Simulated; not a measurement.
Step 20 of a relaxation of a melt-quenched model of amorphous Si₃₆O₇₅H₆. It is a model cell: composition and starting density were chosen by hand, and all elements were melted together.

```yaml
crystal:
  lattice:
    - [11.98671, -0.02300, 0.37047]
    - [-0.02300, 11.90334, -0.20658]
    - [0.37047, -0.20658, 12.40737]
  atoms:
    - { symbol: Si, position: [0.22571, 0.11828, 0.47274] }
    - { symbol: Si, position: [0.90074, 0.10533, 0.98501] }
    - { symbol: Si, position: [0.53005, 0.56259, 0.93132] }
    - { symbol: Si, position: [0.75468, 0.90369, 0.05015] }
    - { symbol: Si, position: [0.78678, 0.71747, 0.56875] }
    - { symbol: Si, position: [0.46201, 0.12582, 0.10369] }
    - { symbol: Si, position: [0.06382, 0.17637, 0.12910] }
    - { symbol: Si, position: [0.72449, 0.41400, 0.39630] }
    - { symbol: Si, position: [0.03640, 0.35255, 0.70904] }
    - { symbol: Si, position: [0.88788, 0.68827, 0.11128] }
    - { symbol: Si, position: [0.89067, 0.14290, 0.75670] }
    - { symbol: Si, position: [0.58453, 0.07259, 0.30953] }
    - { symbol: Si, position: [0.17245, 0.47383, 0.86334] }
    - { symbol: Si, position: [0.68468, 0.59020, 0.73914] }
    - { symbol: Si, position: [0.39879, 0.78598, 0.91395] }
    - { symbol: Si, position: [0.84675, 0.48555, 0.59648] }
    - { symbol: Si, position: [0.30966, 0.04255, 0.68496] }
    - { symbol: Si, position: [0.31324, 0.47920, 0.36920] }
    - { symbol: Si, position: [0.13500, 0.61048, 0.09678] }
    - { symbol: Si, position: [0.79686, 0.96694, 0.58812] }
    - { symbol: Si, position: [0.61111, 0.22118, 0.50383] }
    - { symbol: Si, position: [0.77062, 0.54934, 0.94263] }
    - { symbol: Si, position: [0.12537, 0.39031, 0.23263] }
    - { symbol: Si, position: [0.72512, 0.66343, 0.32568] }
    - { symbol: Si, position: [0.56839, 0.06379, 0.67925] }
    - { symbol: Si, position: [0.49582, 0.31392, 0.95322] }
    - { symbol: Si, position: [0.80368, 0.09892, 0.40501] }
    - { symbol: Si, position: [0.20998, 0.81893, 0.76553] }
    - { symbol: Si, position: [0.31532, 0.80357, 0.14048] }
    - { symbol: Si, position: [0.24325, 0.03196, 0.22942] }
    - { symbol: Si, position: [0.27328, 0.35133, 0.57189] }
    - { symbol: Si, position: [0.56039, 0.83516, 0.23097] }
    - { symbol: Si, position: [0.90965, 0.27723, 0.29073] }
    - { symbol: Si, position: [0.33324, 0.28604, 0.78167] }
    - { symbol: Si, position: [0.57670, 0.97330, 0.90503] }
    - { symbol: Si, position: [0.75896, 0.28990, 0.90627] }
    - { symbol: O, position: [0.26713, 0.03579, 0.56374] }
    - { symbol: O, position: [0.03286, 0.12337, 0.01205] }
    - { symbol: O, position: [0.25179, 0.36096, 0.86745] }
    - { symbol: O, position: [0.83272, 0.83881, 0.61052] }
    - { symbol: O, position: [0.91612, 0.17083, 0.37196] }
    - { symbol: O, position: [0.62836, 0.28852, 0.94552] }
    - { symbol: O, position: [0.93745, 0.21314, 0.17525] }
    - { symbol: O, position: [0.69436, 0.91657, 0.93621] }
    - { symbol: O, position: [0.87953, 0.61936, 0.58550] }
    - { symbol: O, position: [0.83407, 0.01524, 0.06275] }
    - { symbol: O, position: [0.60076, 0.05809, 0.80561] }
    - { symbol: O, position: [0.44916, 0.66976, 0.95794] }
    - { symbol: O, position: [0.10290, 0.80347, 0.85211] }
    - { symbol: O, position: [0.94331, 0.41580, 0.64533] }
    - { symbol: O, position: [0.05377, 0.42397, 0.82254] }
    - { symbol: O, position: [0.79742, 0.42026, 0.90435] }
    - { symbol: O, position: [0.75846, 0.71926, 0.44186] }
    - { symbol: O, position: [0.09144, 0.12373, 0.49169] }
    - { symbol: O, position: [0.85866, 0.58162, 0.03185] }
    - { symbol: O, position: [0.36079, 0.35036, 0.66846] }
    - { symbol: O, position: [0.66129, 0.98459, 0.60993] }
    - { symbol: O, position: [0.74100, 0.18094, 0.49678] }
    - { symbol: O, position: [0.29788, 0.46018, 0.49934] }
    - { symbol: O, position: [0.12267, 0.08119, 0.19788] }
    - { symbol: O, position: [0.22344, 0.55462, 0.76881] }
    - { symbol: O, position: [0.13879, 0.29194, 0.13558] }
    - { symbol: O, position: [0.34099, 0.07846, 0.14557] }
    - { symbol: O, position: [0.78431, 0.22762, 0.78760] }
    - { symbol: O, position: [0.24221, 0.89477, 0.21531] }
    - { symbol: O, position: [0.56730, 0.19100, 0.62735] }
    - { symbol: O, position: [0.01123, 0.36552, 0.30942] }
    - { symbol: O, position: [0.11257, 0.51291, 0.18333] }
    - { symbol: O, position: [0.73041, 0.47692, 0.67240] }
    - { symbol: O, position: [0.77361, 0.62331, 0.83254] }
    - { symbol: O, position: [0.54452, 0.13431, 0.20351] }
    - { symbol: O, position: [0.56427, 0.56229, 0.80080] }
    - { symbol: O, position: [0.44130, 0.79171, 0.18537] }
    - { symbol: O, position: [0.31504, 0.75375, 0.81931] }
    - { symbol: O, position: [0.26769, 0.06998, 0.35207] }
    - { symbol: O, position: [0.53640, 0.94373, 0.31451] }
    - { symbol: O, position: [0.90957, 0.06152, 0.85814] }
    - { symbol: O, position: [0.61732, 0.35120, 0.46044] }
    - { symbol: O, position: [0.44319, 0.25128, 0.05944] }
    - { symbol: O, position: [0.02461, 0.69209, 0.10889] }
    - { symbol: O, position: [0.24363, 0.95062, 0.75801] }
    - { symbol: O, position: [0.46560, 0.44777, 0.96554] }
    - { symbol: O, position: [0.61642, 0.72999, 0.28772] }
    - { symbol: O, position: [0.82446, 0.43398, 0.47743] }
    - { symbol: O, position: [0.23124, 0.38935, 0.30662] }
    - { symbol: O, position: [0.78485, 0.33235, 0.29943] }
    - { symbol: O, position: [0.69056, 0.53159, 0.34386] }
    - { symbol: O, position: [0.86671, 0.05731, 0.65732] }
    - { symbol: O, position: [0.65134, 0.88448, 0.13990] }
    - { symbol: O, position: [0.54023, 0.14455, 0.41863] }
    - { symbol: O, position: [0.83372, 0.98259, 0.45992] }
    - { symbol: O, position: [0.28755, 0.24007, 0.49176] }
    - { symbol: O, position: [0.44701, 0.26362, 0.84243] }
    - { symbol: O, position: [0.44088, 0.45710, 0.31833] }
    - { symbol: O, position: [0.24432, 0.68382, 0.13715] }
    - { symbol: O, position: [0.15869, 0.54701, 0.97835] }
    - { symbol: O, position: [0.28230, 0.16275, 0.74933] }
    - { symbol: O, position: [0.27913, 0.60995, 0.35635] }
    - { symbol: O, position: [0.44311, 0.01366, 0.67365] }
    - { symbol: O, position: [0.64360, 0.56887, 0.99850] }
    - { symbol: O, position: [0.99896, 0.22305, 0.73167] }
    - { symbol: O, position: [0.72234, 0.07399, 0.30578] }
    - { symbol: O, position: [0.84021, 0.79861, 0.05497] }
    - { symbol: O, position: [0.32966, 0.84647, 0.01697] }
    - { symbol: O, position: [0.49595, 0.87011, 0.86824] }
    - { symbol: O, position: [0.67707, 0.68836, 0.65072] }
    - { symbol: O, position: [0.19507, 0.76837, 0.64399] }
    - { symbol: O, position: [0.51807, 0.04387, 0.00781] }
    - { symbol: O, position: [0.83002, 0.22299, 0.99139] }
    - { symbol: O, position: [0.14862, 0.35221, 0.63060] }
    - { symbol: O, position: [0.82942, 0.67423, 0.23347] }
    - { symbol: H, position: [0.27758, 0.61248, 0.78884] }
    - { symbol: H, position: [0.03990, 0.14346, 0.43739] }
    - { symbol: H, position: [0.26963, 0.63251, 0.28276] }
    - { symbol: H, position: [0.46072, 0.37947, 0.29990] }
    - { symbol: H, position: [0.18264, 0.68723, 0.63657] }
    - { symbol: H, position: [0.03892, 0.85143, 0.84280] }
```

These are PBE, scalar-relativistic without spin-orbit coupling (plane waves to 420 eV, PAW) values and carry that method's errors. Sampling: the zone centre alone; Fermi-Dirac width 0.02 eV; no spin polarisation.

Question: List the forces that the calculation returns.

Answer: 
| atom | Fx | Fy | Fz |
|---|---|---|---|
| Si1 | 0.00 | 0.01 | -0.01 |
| Si2 | 0.00 | 0.01 | 0.00 |
| Si3 | 0.00 | 0.01 | 0.00 |
| Si4 | 0.00 | 0.01 | 0.00 |
| Si5 | 0.01 | 0.01 | 0.00 |
| Si6 | -0.01 | -0.01 | -0.01 |
| Si7 | 0.00 | -0.01 | 0.00 |
| Si8 | 0.02 | 0.00 | 0.00 |
| Si9 | 0.01 | 0.00 | 0.00 |
| Si10 | 0.02 | 0.00 | -0.01 |
| Si11 | 0.00 | -0.01 | 0.00 |
| Si12 | -0.01 | -0.01 | 0.00 |
| Si13 | 0.01 | 0.01 | -0.01 |
| Si14 | 0.00 | 0.00 | 0.00 |
| Si15 | 0.01 | 0.01 | 0.03 |
| Si16 | 0.01 | 0.00 | -0.01 |
| Si17 | -0.01 | 0.00 | 0.01 |
| Si18 | 0.05 | 0.04 | -0.06 |
| Si19 | 0.01 | 0.00 | 0.01 |
| Si20 | 0.00 | 0.00 | 0.00 |
| Si21 | -0.01 | 0.00 | 0.00 |
| Si22 | 0.00 | 0.00 | 0.00 |
| Si23 | 0.01 | 0.00 | 0.00 |
| Si24 | 0.01 | 0.01 | 0.00 |
| Si25 | -0.01 | 0.00 | 0.00 |
| Si26 | 0.00 | 0.00 | -0.01 |
| Si27 | 0.00 | -0.01 | 0.00 |
| Si28 | 0.02 | -0.01 | 0.01 |
| Si29 | 0.00 | 0.01 | 0.00 |
| Si30 | 0.00 | 0.00 | 0.01 |
| Si31 | -0.01 | 0.00 | 0.00 |
| Si32 | 0.00 | 0.00 | 0.00 |
| Si33 | 0.00 | 0.00 | -0.01 |
| Si34 | 0.00 | -0.01 | 0.00 |
| Si35 | 0.00 | 0.00 | 0.00 |
| Si36 | 0.00 | -0.01 | 0.00 |
| O37 | 0.01 | -0.01 | 0.01 |
| O38 | 0.00 | 0.00 | 0.00 |
| O39 | -0.01 | 0.01 | 0.00 |
| O40 | 0.00 | 0.00 | 0.00 |
| O41 | 0.00 | 0.00 | 0.00 |
| O42 | 0.00 | 0.01 | 0.00 |
| O43 | 0.00 | 0.00 | 0.00 |
| O44 | 0.00 | 0.00 | 0.00 |
| O45 | 0.00 | 0.00 | 0.00 |
| O46 | 0.00 | -0.01 | 0.00 |
| O47 | 0.00 | 0.00 | 0.00 |
| O48 | 0.00 | 0.00 | 0.00 |
| O49 | -0.11 | 0.14 | -0.05 |
| O50 | -0.01 | 0.00 | 0.00 |
| O51 | -0.01 | -0.01 | 0.00 |
| O52 | 0.01 | 0.00 | -0.01 |
| O53 | 0.00 | -0.01 | 0.00 |
| O54 | -0.05 | 0.01 | -0.04 |
| O55 | 0.00 | 0.00 | 0.00 |
| O56 | 0.00 | 0.01 | 0.00 |
| O57 | 0.00 | 0.00 | 0.00 |
| O58 | 0.00 | 0.01 | 0.00 |
| O59 | 0.03 | -0.01 | -0.04 |
| O60 | 0.00 | 0.00 | 0.00 |
| O61 | 0.02 | 0.01 | 0.01 |
| O62 | 0.00 | 0.00 | 0.01 |
| O63 | 0.01 | 0.00 | 0.00 |
| O64 | 0.00 | 0.00 | 0.00 |
| O65 | 0.00 | 0.00 | 0.00 |
| O66 | 0.00 | 0.00 | 0.00 |
| O67 | 0.01 | 0.00 | 0.00 |
| O68 | -0.01 | 0.00 | -0.01 |
| O69 | 0.00 | 0.00 | 0.00 |
| O70 | 0.00 | 0.00 | 0.00 |
| O71 | 0.00 | 0.01 | 0.00 |
| O72 | 0.00 | -0.01 | 0.00 |
| O73 | 0.01 | -0.01 | 0.00 |
| O74 | -0.02 | -0.01 | -0.04 |
| O75 | -0.01 | 0.00 | -0.01 |
| O76 | 0.00 | 0.00 | 0.00 |
| O77 | 0.00 | 0.01 | 0.00 |
| O78 | -0.01 | 0.00 | -0.01 |
| O79 | 0.00 | 0.01 | 0.01 |
| O80 | -0.01 | 0.00 | 0.00 |
| O81 | -0.01 | 0.00 | -0.01 |
| O82 | 0.00 | 0.00 | 0.00 |
| O83 | 0.00 | 0.00 | 0.00 |
| O84 | -0.01 | 0.00 | 0.00 |
| O85 | 0.03 | 0.01 | 0.02 |
| O86 | -0.01 | -0.01 | 0.00 |
| O87 | 0.00 | 0.00 | 0.00 |
| O88 | 0.00 | 0.00 | 0.00 |
| O89 | 0.00 | -0.01 | 0.00 |
| O90 | 0.01 | 0.02 | 0.00 |
| O91 | 0.00 | 0.01 | 0.00 |
| O92 | 0.00 | 0.01 | 0.00 |
| O93 | -0.01 | 0.00 | 0.00 |
| O94 | -0.05 | -0.13 | 0.00 |
| O95 | 0.00 | -0.01 | 0.00 |
| O96 | 0.01 | 0.00 | 0.00 |
| O97 | 0.00 | 0.00 | -0.01 |
| O98 | 0.01 | -0.07 | -0.01 |
| O99 | 0.01 | 0.00 | 0.01 |
| O100 | 0.00 | 0.00 | 0.00 |
| O101 | 0.00 | 0.00 | 0.00 |
| O102 | 0.00 | 0.00 | 0.00 |
| O103 | 0.00 | 0.00 | 0.00 |
| O104 | 0.00 | 0.00 | -0.01 |
| O105 | 0.00 | -0.01 | 0.00 |
| O106 | 0.00 | 0.00 | 0.00 |
| O107 | -0.06 | -0.37 | -0.01 |
| O108 | 0.00 | 0.00 | 0.00 |
| O109 | 0.00 | 0.00 | 0.00 |
| O110 | 0.00 | -0.01 | 0.00 |
| O111 | 0.00 | 0.00 | 0.00 |
| H112 | -0.03 | -0.01 | 0.01 |
| H113 | 0.04 | -0.01 | 0.05 |
| H114 | 0.00 | -0.01 | 0.04 |
| H115 | -0.07 | 0.16 | 0.05 |
| H116 | 0.05 | 0.35 | 0.02 |
| H117 | 0.12 | -0.13 | 0.03 |
(forces in eV/Å)
